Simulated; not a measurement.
The parent structure is Sn in the diamond structure (space group Fd-3m, No. 227; a = 6.656 Å; relaxed with 0.1 eV smearing). Axes: x, y, z lie along the cube axes.

Level of theory: DFT with PBE, PAW potentials and a 420 eV plane-wave cutoff, no spin-orbit coupling.

Strains are applied to the cell and any free atomic positions relax; under biaxial strain the out-of-plane vector relaxes too.

One change was made to it. Results:

The volume per atom goes up by 0.67 Å³ to 37.53 Å³; the energy increases by 2.7 meV/atom.

Q: Name the change that was made.
A) biaxial strain +1.25 %, plane normal [111], relaxed out of plane
B) biaxial strain +0.42 %, plane normal [111], relaxed out of plane
C) biaxial strain −1.67 %, plane normal [111], relaxed out of plane

A: A, biaxial strain +1.25 %, plane normal [111], relaxed out of plane. For comparison, the energy relative to the base in the other runs: biaxial strain −1.67 %, plane normal [111], relaxed out of plane gives +5.2 meV/atom; biaxial strain +0.42 %, plane normal [111], relaxed out of plane gives +0.3 meV/atom.

Whether these cells are dynamically stable was not tested.
